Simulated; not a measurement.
# Carrier doping in PbZrO3

Start from PbZrO$_{3}$ in the cubic perovskite structure (space group Pm-3m, No. 221; a cell from a computed database, its experimental status unchecked).

```cif
data_O3PbZr
_chemical_formula_sum 'Zr1 Pb1 O3'
_space_group_name_H-M_alt 'P 1'
_space_group_IT_number 1
_cell_length_a 4.14129
_cell_length_b 4.14129
_cell_length_c 4.14129
_cell_angle_alpha 90.000
_cell_angle_beta 90.000
_cell_angle_gamma 90.000
loop_
_space_group_symop_operation_xyz
  'x, y, z'
loop_
_atom_site_label
_atom_site_type_symbol
_atom_site_fract_x
_atom_site_fract_y
_atom_site_fract_z
_atom_site_occupancy
Zr1 Zr 0.00000 0.00000 0.00000 1
Pb1 Pb 0.50000 0.50000 0.50000 1
O1 O 0.50000 0.00000 0.00000 1
O2 O 0.00000 0.50000 0.00000 1
O3 O 0.00000 0.00000 0.50000 1
```

Carriers are added at fixed cell with a uniform background; the Fermi–Dirac width is that of 300 K.

Level of theory: PBEsol, no spin-orbit coupling.

Notes on the quantities. Fermi level from band edge: Fermi level relative to the doped band's edge (positive inside the band; to 0.05 eV).

```csv
case,Fermi level from band edge,gap between the host's bands
undoped,–,2.34 eV
electrons 2.0×10^21 cm⁻³,+0.75 eV,2.36 eV
electrons 3.0×10^21 cm⁻³,+0.80 eV,2.36 eV
electrons 5.0×10^21 cm⁻³,+0.90 eV,2.37 eV
electrons 7.0×10^21 cm⁻³,+1.00 eV,2.38 eV
holes 2.0×10^21 cm⁻³,+0.05 eV,2.46 eV
holes 3.0×10^21 cm⁻³,+0.10 eV,2.51 eV
holes 5.0×10^21 cm⁻³,+0.20 eV,2.60 eV
holes 7.0×10^21 cm⁻³,+0.25 eV,2.70 eV
```

Charged cell with a jellium background: band edges are those of the host's band count, energies are not comparable with the neutral cell, and many-body gap narrowing is missing. Spin-orbit coupling, missing from the scalar runs, can matter with Pb. Whether these cells are dynamically stable was not tested. Many cubic perovskites are stable only at high temperature; tilts and polar distortions were not tested.
